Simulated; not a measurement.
**Alloy series in Te**

The parent structure is Te (space group P3_121, No. 152; a = 4.6235 Å, c = 5.9044 Å; made of chains).

The other end (x = 1) is Se (space group P3_121, No. 152; made of chains): 29.24 Å³/atom, gap 1.33 eV.

Se replaces a fraction x of Te; each row is one arrangement (x, atoms in the cell, starting space group or random), fully relaxed.

All numbers come from r2SCAN (PAW; 500 eV plane waves; spin-orbit coupling left out), earlier PAW set.

Notes on the quantities. gap character: in this cell's own zone, which can be folded.

```csv
change,band gap,volume per atom,gap character
base,0.54 eV,36.44 Å³,–
"x(Se) = 0.167, 6 atoms, P1",0.68 eV,35.08 Å³,"indirect, k = (0.429, -1/2, 1/4) in the run's primitive reciprocal basis → k = (0.286, -1/2, 0) in the run's primitive reciprocal basis"
"x(Se) = 0.5, 6 atoms, C2",0.90 eV,32.76 Å³,"indirect, Y₂ → C"
"x(Se) = 0.5, 6 atoms, P3_221",0.90 eV,(withheld),(withheld)
"x(Se) = 0.667, 6 atoms, P1",0.98 eV,31.60 Å³,"indirect, k = (0.143, -1/2, 0) in the run's primitive reciprocal basis → k = (0.286, -1/2, 0) in the run's primitive reciprocal basis"
```

**Question.** What belongs in the blanks?

**Answer.** 
- x(Se) = 0.5, 6 atoms, P3_221, volume per atom: 32.51 Å³
- x(Se) = 0.5, 6 atoms, P3_221, gap character: indirect, M–K (60 % along) → A

These are small ordered cells, not random alloys; other orderings at the same x differ. With Te present, leaving out spin-orbit coupling can change the band edges. No phonon test of stability was made. No dispersion term is included, though the crystal is made of layers, chains or molecules, so its spacings can come out too wide. Labels are those of the standard path for the cell's own space group.
